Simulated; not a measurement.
## A computed series for CaF2: pressure series

Take CaF2 in the fluorite structure (space group Fm-3m, No. 225; a = 5.511 Å) as the base.

Cell and atoms are relaxed at each pressure.

Levels (PAW): PBE (420 eV, scalar-relativistic without spin-orbit coupling); PBEsol (420 eV, scalar-relativistic without spin-orbit coupling).

The base cell above is that of PBE; each level relaxes its own structures.

```
case              volume per atom, PBE  volume per atom, PBEsol
----------------  --------------------  -----------------------
pressure −2 GPa               14.33 Å³                 13.60 Å³
pressure −1 GPa               14.13 Å³                 13.43 Å³
pressure 0.3 GPa              13.89 Å³                 13.23 Å³
pressure 0.7 GPa              13.83 Å³                 13.17 Å³
pressure 1.5 GPa              13.69 Å³                 13.05 Å³
pressure 3 GPa                13.46 Å³                 12.85 Å³
pressure 5 GPa                13.18 Å³                 12.61 Å³
pressure 7.5 GPa              12.87 Å³                 12.33 Å³
pressure 10 GPa               12.59 Å³                 12.09 Å³
```

PBE lies above PBEsol in every row, by 0.50 Å³ to 0.73 Å³. They put the cases in the same order.

Load acts through the strain it causes; cell and atoms are relaxed under it. No phonon test of stability was made. No other phases were tried under pressure. The base started in Pca2_1 and relaxed to Fm-3m at this level.
